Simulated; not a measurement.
## A computed series for ZnGeP2: pressure series

Consider ZnGeP2 in the chalcopyrite structure (space group I-42d, No. 122; a = 5.4243 Å, c = 10.7097 Å).

Cell and atoms are relaxed at each pressure.

Method: Kohn–Sham DFT with the PBEsol functional, run with PAW and 420 eV plane waves, no spin-orbit coupling.

| case | band gap | smallest direct gap | lattice parameter a |
|---|---|---|---|
| base | 1.07 eV | 1.24 eV | 10.250 bohr |
| pressure −1 GPa | 1.09 eV | 1.27 eV | 10.292 bohr |
| pressure 0.9 GPa | 1.05 eV | … | 10.215 bohr |
| pressure 2.1 GPa | 1.03 eV | 1.19 eV | 10.169 bohr |
| pressure 4.5 GPa | 0.99 eV | 1.13 eV | 10.086 bohr |
| pressure 9 GPa | 0.92 eV | 1.03 eV | … |
| pressure 15 GPa | 0.83 eV | 0.91 eV | 9.806 bohr |
| pressure 22.5 GPa | 0.72 eV | 0.78 eV | 9.654 bohr |
| pressure 30 GPa | 0.63 eV | 0.66 eV | 9.529 bohr |

Task: Fill in the withheld entries from the trend.

Result: 
- pressure 0.9 GPa, smallest direct gap: 1.22 eV
- pressure 9 GPa, lattice parameter a: 9.953 bohr

Load acts through the strain it causes; cell and atoms are relaxed under it. No phonon test of stability was made. No other phases were tried under pressure.
